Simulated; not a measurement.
## Convergence test for the (001) slab of Na2S (cut from a parent of space group no. 225; 12 atoms in the cell)

```
CELL_PARAMETERS angstrom
      4.59500     0.00000     0.00000
     -4.59500     4.59500     0.00000
      0.00000     0.00000    27.37200
ATOMIC_POSITIONS crystal
  Na 0.49853 0.99690 0.41142
  Na 0.51330 0.50252 0.41100
  Na 0.49587 0.49813 0.29230
  Na 0.50213 0.00570 0.29280
  Na 0.49265 0.99274 0.64802
  Na 0.49357 0.50292 0.64882
  Na 0.49239 0.49275 0.52959
  Na 0.50139 0.00202 0.52840
  S  0.00176 0.00287 0.47057
  S  0.99885 0.50206 0.35108
  S  0.00504 0.00075 0.70846
  S  0.00451 0.50064 0.58884
```

Computed with PBE, PAW files (plane waves).

The starting cell comes from a database of computed structures (which also holds hypothetical and non-ambient phases and stackings), without a prior relaxation at this level. The slab is cut from that crystal, and its faces are unrelaxed. Its atoms were displaced at random. Spin polarisation is off, though cut faces can carry moments; the slab shows no gap. The two faces of this cut differ, and no dipole correction was used.

Held fixed: basis.ecutwfc = 420 eV; hamiltonian.xc = pbe; hamiltonian.pseudopotentials = {kind: paw} (the program's default PAW files); scf.occupations.method = fermi_dirac; scf.occupations.width = 0.1 eV.

One setting was refined from run 1 to run 11; energies are per atom, relative to the last run.

```csv
run,ΔF (meV/atom),largest force (eV/Å),k-points,iterations
1,308.5,0.656,1,25
2,24.9,0.555,4,22
3,4.3,0.544,4,22
4,0.35,0.546,7,21
5,-0.40,0.551,11,22
6,-0.11,0.553,14,22
7,0.07,0.552,18,21
8,0.03,0.551,26,22
9,-0.01,0.551,36,20
10,0.02,0.551,45,20
11,0.00,0.551,66,20
```

The refined setting is kpoints.mp_grid.grid, over 1 1 1, 2 2 1, 3 2 1, 4 3 1, 5 4 1, 6 4 1, 7 5 1, 8 6 1, 10 7 1, 11 8 1, 13 10 1.

Keys are those of the program.
